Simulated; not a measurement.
Consider ZrS2 in the CdI2 type structure (space group P-3m1, No. 164; a = 3.6348 Å, c = 5.7196 Å; layered, stacked along the Cartesian z axis). Axes: x lies along a and z along c of the hexagonal cell.

All numbers come from an electronic-structure code, PBE-D3(BJ), PAW, cutoff 420 eV, spin-orbit coupling left out.

Strains are applied to the cell and any free atomic positions relax.

One change was made to it. Results:

The smallest direct gap decreases by 0.12 eV (1.41 eV → 1.29 eV); the largest internal atomic displacement amounts to 0.024 Å; the width of the top valence band increases by 0.08 eV, from 2.07 eV to 2.15 eV.

Q: Name the change that was made.
A. uniaxial strain ε_zz = +2.00 %
B. uniaxial strain ε_zz = −2.00 %
C. uniaxial strain ε_zz = −1.00 %

A: B, uniaxial strain ε_zz = −2.00 %. For comparison, the smallest direct gap in the other runs: uniaxial strain ε_zz = −1.00 % gives 1.35 eV; uniaxial strain ε_zz = +2.00 % gives 1.53 eV.

No phonon test of stability was made.
